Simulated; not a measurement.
System: TaP (I4₁md, No. 109, 4 atoms in the cell; start mp-1067587). Method: PBE (PAW).

Run with plane-wave cutoff 520 eV, scalar-relativistic PAW data made under PBE.

Cell (relaxed at this level):

```cif
data_P2Ta2
_chemical_formula_sum 'Ta2 P2'
_space_group_name_H-M_alt 'P 1'
_space_group_IT_number 1
_cell_length_a 6.17213
_cell_length_b 6.17213
_cell_length_c 6.17213
_cell_angle_alpha 148.633
_cell_angle_beta 148.633
_cell_angle_gamma 44.952
loop_
_space_group_symop_operation_xyz
  'x, y, z'
loop_
_atom_site_label
_atom_site_type_symbol
_atom_site_fract_x
_atom_site_fract_y
_atom_site_fract_z
_atom_site_occupancy
Ta1 Ta 0.49949 0.99949 0.50000 1
Ta2 Ta 0.74949 0.74949 0.00000 1
P1 P 0.91651 0.41651 0.50000 1
P2 P 0.16651 0.16651 0.00000 1
```

Estimate the bulk modulus B0 that the calculation returns.


- bulk modulus B0 = 203 GPa

Note: the bulk modulus is −V dP/dV from two relaxed cells at ±2 % in volume; the relaxation could not lower the start's symmetry, so the cell can be a saddle point above a distorted one.

Spin–orbit coupling is not included.

Static lattice: no zero-point or thermal effects.

A start named mp-… is a Materials Project structure, which need not be a measured phase.
